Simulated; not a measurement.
# GaP, response to strain

Take GaP in the zinc blende structure (space group F-43m, No. 216; a = 5.5064 Å) as the base. Axes: x, y, z lie along the cube axes.

Strains are applied to the cell and any free atomic positions relax; under biaxial strain the out-of-plane vector relaxes too.

Level of theory: Kohn–Sham DFT with the PBE functional, run with PAW and 420 eV plane waves, spin-orbit coupling left out, earlier PAW set.

```csv
change,electron mass,shortest interatomic distance,gap character,band gap
base,0.10 mₑ (at Γ),238.4 pm,direct at Γ,1.58 eV
"biaxial strain +1.83 %, plane normal [111], relaxed out of plane","1.8 mₑ along k, 0.13 mₑ across (at L)",238.7 pm,"indirect, Γ → T",1.16 eV
isotropic strain +3.49 %,0.054 mₑ (at Γ),246.8 pm,direct at Γ,0.77 eV
uniaxial strain ε_xx = +0.28 %,0.099 mₑ (at Γ),238.7 pm,direct at Γ,1.55 eV
uniaxial strain ε_zz = +3.92 %,"0.086 mₑ along z, 0.081 mₑ across (at Γ)",241.6 pm,direct at Γ,1.18 eV
```

Effective masses come from finite differences of ±0.01 Å⁻¹. Along k means along the line from Γ to the band edge. Whether these cells are dynamically stable was not tested. The real GaP has an indirect gap at ambient pressure; PBE orders its close-lying valleys differently. Labels are those of the standard path for the cell's own space group.
